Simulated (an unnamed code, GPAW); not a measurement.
A GPAW input for a self-consistent single point of Cd₂SeS (P3m1, 4 atoms in the cell) (DFT PBEsol, plane waves, GPAW PAW datasets PBEsol (made by gpaw-setup)):

```python
from ase import Atoms
from ase.units import GPa
from gpaw import GPAW

atoms = Atoms(['Cd', 'Cd', 'Se', 'S'],
              cell=[[4.297220, 0.000000, 0.000000],
                    [-2.148610, 3.721502, 0.000000],
                    [0.000000, 0.000000, 7.007169]],
              scaled_positions=[[0.000000, 0.000000, 0.490230],
                                [0.333333, 0.666667, 0.009640],
                                [0.333333, 0.666667, 0.625750],
                                [0.000000, 0.000000, 0.122380]],
              pbc=True)

calc = GPAW(mode={'name': 'pw', 'ecut': 600},
            xc='PBEsol',
            kpts={'size': (6, 6, 3), 'gamma': True},
            occupations={'name': 'fermi-dirac', 'width': 0.01},
            nbands=-4,
            convergence={'bands': -2},
            symmetry={'symmorphic': False, 'tolerance': 0.0005},
            maxiter=150)

atoms.calc = calc

energy = atoms.get_potential_energy()
print('Energy (eV):', round(energy, 6))
forces = atoms.get_forces()
print('Forces (eV/Ang):')
print(forces.round(5))
stress = atoms.get_stress()
print('Stress (GPa, Voigt):', (stress / GPa).round(4))
```

Task: Give the unnamed-code input for the same structure, mesh, smearing and functional.

Result: This is the input that was run; spellings and numerical settings could be chosen otherwise.

Unnamed-code input:
```yaml
crystal:
  lattice:
    - [4.29722000, 0.00000000, 0.00000000]
    - [-2.14861000, 3.72150200, 0.00000000]
    - [0.00000000, 0.00000000, 7.00716900]
  atoms:
    - { symbol: Cd, position: [0.00000000, 0.00000000, 0.49023000] }
    - { symbol: Cd, position: [0.33333300, 0.66666700, 0.00964000] }
    - { symbol: Se, position: [0.33333300, 0.66666700, 0.62575000] }
    - { symbol: S, position: [0.00000000, 0.00000000, 0.12238000] }
kpoints:
  mp_grid: { grid: [6, 6, 3] }
hamiltonian:
  xc: pbesol
  pseudopotentials: { paw: { folder: ./paw }, kind: paw }
scf:
  occupations: { method: fermi_dirac, width: 0.01 }
output:
  forces: true
  eigenvalues: true
  stress: true
```

Basis settings and potentials, where a program has them, do not carry over. This input uses DFT, PBEsol, plane waves, PAW files made with PBE.

The starting cell comes from a database of computed structures (which also holds hypothetical and non-ambient phases and stackings), without a prior relaxation at this level. Its lattice was rescaled by a random factor within 2.5 % of one.
